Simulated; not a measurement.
**Worked sum: surface energy of the Re(0001) slab, the mean of its two faces**

Consider the surface energy of the Re(0001) slab, the mean of its two faces. Reaction: 16 Re (hcp) → cell A.

A: a slab of Re (hcp, P6₃/mmc) cut along (0001), 16 atoms, hexagonal cell of 2.78 Å (6.7 Å²), symmetry P-3m1, 33.4 Å thick under 16 Å of vacuum, in-plane vectors held at the crystal's; planes from bottom to top: Re × 16; all atoms within 0.5 Å of the crystal's sites, so no reconstruction; spin state with PBE: run without spin.

The program with PAW potentials; structures come from PBE relaxations, nuclei static, no net charge. The program runs with its default PAW set. Other levels take these structures. The lattices are those relaxed with PBE, so at other levels the solids can be strained, which adds to the spread. A dispersion term (D3(BJ), or D4 for r2SCAN) was computed beside these levels and is taken off wherever the name lacks it. Spin-orbit coupling is left out.

Total energies of the cells in eV, at zero smearing width. They compare only within one column; the weights balance every element.

```
cell              atoms  weight         r2SCAN           RPBE
----------------  -----  ------  -------------  -------------
A: Re(0001) slab     16      +1  -174090.58633  -174094.08715
Re (hcp)              2      −8   -21761.61360   -21762.01556
```

r2SCAN: (-174090.58633) − 8 × (-21761.61360) = 2.3224 eV; dividing by 2 × 6.676 Å² and converting at 16.022 J/m² per eV/Å² gives 2.79 J/m².

RPBE: (-174094.08715) − 8 × (-21762.01556) = 2.0373 eV; dividing by 2 × 6.676 Å² and converting at 16.022 J/m² per eV/Å² gives 2.44 J/m².
